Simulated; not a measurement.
Start from Li2Se in the anti-fluorite structure (space group Fm-3m, No. 225).

```yaml
crystal:
  lattice:
    - [0.00000, 3.00315, 3.00315]
    - [3.00315, 0.00000, 3.00315]
    - [3.00315, 3.00315, 0.00000]
  atoms:
    - { symbol: Li, position: [0.25000, 0.25000, 0.25000] }
    - { symbol: Li, position: [0.75000, 0.75000, 0.75000] }
    - { symbol: Se, position: [0.00000, 0.00000, 0.00000] }
```

Cartesian axes are those of the cell as printed.

The values are results of PBE, no spin-orbit coupling, not measurements.

Base values:

The valence-band top at Γ is 0.00, 0.00, 0.00 eV and the valley order is X along ⟨100⟩ 2.98 eV; Γ 3.38 eV.

Perturbation: the cell is stretched by 0.50 % along z with no lateral relaxation; the atoms relax in the strained cell.

**Question.** How does this affect the stress?

**Answer.** The stress (xx, yy, zz, yz, xz, xy; compression positive) amounts to (-0.08, -0.08, -0.33, 0.00, 0.00, 0.00) GPa.

**Question.** Estimate the effect on the energy relative to the base.

**Answer.** The energy is nearly the same.

**Question.** What does the calculation give for the valence-band top at Γ after the change?

**Answer.** The valence-band top at Γ (three highest levels, from the VBM) goes from 0.00, 0.00, 0.00 eV to 0.00, 0.00, -0.02 eV.

**Question.** What happens to the valley order?

**Answer.** The valley order (the lowest conduction-band minima on the path, energy above the VBM, named in the base's zone) becomes X along [100] 2.97 eV; X along [001] 2.99 eV; Γ 3.35 eV (base: X along ⟨100⟩ 2.98 eV; Γ 3.38 eV).

The levels and masses belong to the bands next to the band gap. Whether these cells are dynamically stable was not tested.
